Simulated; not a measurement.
Data:

```
CELL_PARAMETERS angstrom
     -0.02726     2.71910     2.71910
      2.71910    -0.02726     2.71910
      2.71910     2.71910    -0.02726
ATOMIC_POSITIONS crystal
  Al 0.00076 0.00076 0.00076
  P  0.74924 0.74924 0.74924
```

Calculation: r2SCAN with spin-orbit coupling, rigid bands (plane waves, PAW). Condition of this run: uniaxial stress along [111] of 2 GPa (compression positive) (the target of the relaxation). Geometry: cell and atoms relaxed with r2SCAN, then loaded as said.

Question: What conductivity effective mass (n e² τ/σxx, x along a cube axis) do dilute holes have at 300 K?

Answer: 0.53 mₑ. It is the same for y and z, but the stress makes the holes much lighter along [111] than across it.

Question: Predict the dilute electrons' conductivity mass at 300 K, taken from σxx in the same way.

Answer: 0.34 mₑ. Electrons are slightly heavier along [111] than across it.

Question: And the band gap?

Answer: 1.82 eV at this level; semilocal functionals usually fall short of the measured gap.

Rigid bands, one relaxation time for all states, no polarons.
